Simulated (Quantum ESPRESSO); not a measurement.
Quantum ESPRESSO 7.5 runs on several systems. Levels: (1) DFT, PBE, plane waves, PseudoDojo 0.5 standard norm-conserving PBE (local tails restored to the Coulomb form); (2) DFT, PBE, plane waves, SSSP 1.1.2 efficiency PBE. Common settings: task = scf, occupations = smearing, smearing = mv, degauss = 0.02 Ry, tprnfor = true, tstress = false, diagonalization = david (default), mixing_mode = plain (default), mixing_beta = 0.7 (default), mixing_ndim = 8 (default).

One run each, counts alone.

| no. | system | kind | level | k_points | ecutwfc | ecutrho | conv_thr | -nk | cell edges (Å) | k-points computed | bands | electrons | layout | SCF iterations |
|---|---|---|---|---|---|---|---|---|---|---|---|---|---|---|
| 1 | hcp Ti (Ti8), 8 atoms | metal, bulk | (1) | 3×3×3 | 84 Ry | 336 Ry | 8e-09 Ry | 2 | 5.9×5.9×4.7 | 6 | 58 | 96 | 8 ranks | 16 |
| 2 | Cu(100) slab of 5 layers, 1x1, atoms displaced (Cu5), unrelaxed, 5 atoms | metal, slab or sheet | (2) | 5×5×1 | 45 Ry | 360 Ry | 5e-09 Ry | 8 | 2.6×2.6×19.2, vacuum 12 | 13 | 58 | 95 | 8 ranks | 28 |
| 3 | fcc Pt, atoms displaced, 4 atoms | metal, bulk | (1) | 3×3×6 | 84 Ry | 336 Ry | 4e-09 Ry | 8 | 5.5×5.5×2.8 | 28 | 43 | 72 | 8 ranks | 11 |
| 4 | Cu(100) slab of 3 layers, 1x1, atoms displaced, unrelaxed, 3 atoms | metal, slab or sheet | (2) | 9×9×1 | 45 Ry | 360 Ry | 3e-09 Ry | 8 | 2.6×2.6×12.6, vacuum 9 | 41 | 35 | 57 | 8 ranks | 28 |
| 5 | bcc Li, atoms displaced (Li12), 12 atoms | metal, bulk | (1) | 2×3×3 | 74 Ry | 296 Ry | 1.2e-08 Ry | 4 | 9.1×6.1×6.1 | 10 | 22 | 36 | 8 ranks | 9 |
| 6 | Al(100) slab of 9 layers, 1x1, atoms displaced (Al9), unrelaxed, 9 atoms | metal, slab or sheet | (1) | 6×6×1 | 40 Ry | 160 Ry | 9e-09 Ry | 8 | 2.9×2.9×40.2, vacuum 24 | 20 | 18 | 27 | 8 ranks | 23 |
| 7 | bcc W, atoms displaced, 4 atoms | metal, bulk | (2) | 3×6×6 | 45 Ry | 360 Ry | 4e-09 Ry | 8 | 6.3×3.2×3.2 | 56 | 34 | 56 | 8 ranks | 11 |
| 8 | Al(100) slab of 7 layers, 1x1 (Al7), unrelaxed, 7 atoms | metal, slab or sheet | (2) | 12×12×1 | 45 Ry | 360 Ry | 7e-09 Ry | 8 | 2.9×2.9×24.1, vacuum 12 | 28 | 15 | 21 | 8 ranks | 15 |
| 9 | bcc Mo, atoms displaced (Mo8), 8 atoms | metal, bulk | (2) | 2×2×4 | 45 Ry | 360 Ry | 8e-09 Ry | 4 | 6.3×6.3×3.1 | 12 | 67 | 112 | 8 ranks | 20 |
| 10 | Al(111) slab of 7 layers, 1x1, atoms displaced (Al7), unrelaxed, 7 atoms | metal, slab or sheet | (2) | 8×8×1 | 45 Ry | 360 Ry | 7e-09 Ry | 8 | 2.9×2.9×23.0, vacuum 9 | 34 | 15 | 21 | 8 ranks | 20 |

Changes, each made alone in every run:
A. mixing_beta: 0.7 (default) → 0.1

### Question
Predict, system by system, whether each change lowers, keeps or raises the SCF iterations (bar: a quarter, and three at the least).

### Answer
- A helps for no system and costs for 1, 7, 8; within the bar: 2, 3, 4, 5, 6, 9, 10. Ratios by kind (metal, bulk: 0.90 to 1.7; metal, slab or sheet: 0.79 to 1.6).

| no. | before | A (ratio) |
|---|---|---|
| 1 | 16 | 27 (1.7) |
| 2 | 28 | 24 (0.86) |
| 3 | 11 | 13 (1.2) |
| 4 | 28 | 22 (0.79) |
| 5 | 9 | 11 (1.2) |
| 6 | 23 | 23 (1.0) |
| 7 | 11 | 15 (1.4) |
| 8 | 15 | 24 (1.6) |
| 9 | 20 | 18 (0.90) |
| 10 | 20 | 23 (1.1) |

Pairs with a ratio agree in their result (bars such as 1.0 meV/atom in energy, 10 meV/Å in forces (largest component)).
